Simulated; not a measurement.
The reference is HgSe in the zinc blende structure (space group F-43m, No. 216; a = 6.1333 Å). Axes: x, y, z lie along the cube axes.

Method: PBEsol, scalar-relativistic without spin-orbit coupling.

Base values:

| Quantity | Value |
|---|---|
| Pressure | 0.0 GPa |

Perturbation: strain tensor (xx, yy, zz, yz, xz, xy) = (+0.08, +0.06, −0.51, +0.76, −1.65, +1.53) %, atoms relaxed at fixed cell.

Problem. What does the calculation give for the pressure, largest internal atomic displacement and valley order after the change?

Solution. The pressure (mean of the normal stresses, compression positive) goes from zero to 0.1 GPa; the largest internal atomic displacement comes out as 0.035 Å; the valley order (the lowest conduction-band minima on the path, energy above the VBM, named in the base's zone) is Γ 0.03 eV; L along [1-11] 0.70 eV; L along [111] 1.04 eV; L along [1-1-1] 1.06 eV.

With Hg present, leaving out spin-orbit coupling can change the band edges. Stability against distortions was not tested. All final runs are without spin polarisation. Without strain the valence and conduction bands touch at Γ (zero gap); the 0.03 eV that the strain opens is smaller than the smearing width of 0.05 eV.
